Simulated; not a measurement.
ZnO under load (space group P6_3mc), PBEsol with spin-orbit coupling, rigid bands. Condition of this run: hydrostatic pressure 10 GPa (the target of the relaxation). Band gap 0.76 eV, N_c = 1.61e18 cm⁻³ and N_v = 6.66e19 cm⁻³ at 300 K, conductivity masses along y (a = (3.17, 0.00, 0.00) Å; b = (-1.58, 2.74, 0.00) Å; c = (0.00, 0.00, 5.11) Å) of 0.167 mₑ (electrons) and 1.73 mₑ (holes). Take k_BT = 0.02585 eV.

### Question
What built-in voltage has an abrupt junction with N_A = 1e16 and N_D = 1e17 cm⁻³, all dopants ionised?

### Answer
V_bi = E_g/e − (k_BT/e) ln(N_c N_v/(N_A N_D)) = 0.76 − 0.02585 × 11.58 = 0.46 V, for the computed gap.

### Question
What thermal injection velocity √(2k_BT/πm) limits a ballistic channel along the direction named?

### Answer
1.32e7 cm/s for electrons and 4.09e6 cm/s for holes, a ratio of √(m_h/m_e) = 3.22, for dilute carriers.

### Question
Find the intrinsic carrier density and the intrinsic Fermi level.

### Answer
n_i = √(N_c N_v) exp(−E_g/2k_BT) = 1.04e19 × exp(−14.70) = 4.3e12 cm⁻³. The level lies (k_BT/2) ln(N_v/N_c) = 48 meV from mid-gap (positive towards the conduction band). Each 0.1 eV added to the gap lowers n_i by a factor of 6.9.

Rigid bands with the computed gap; masses take one relaxation time for all states. PBEsol puts the gap of ZnO far below the measured one, so a real junction has a much higher built-in voltage, and the real intrinsic density is lower by many orders of magnitude. The wurtzite phase is kept here, though ZnO tends to turn to rock salt at about this pressure.
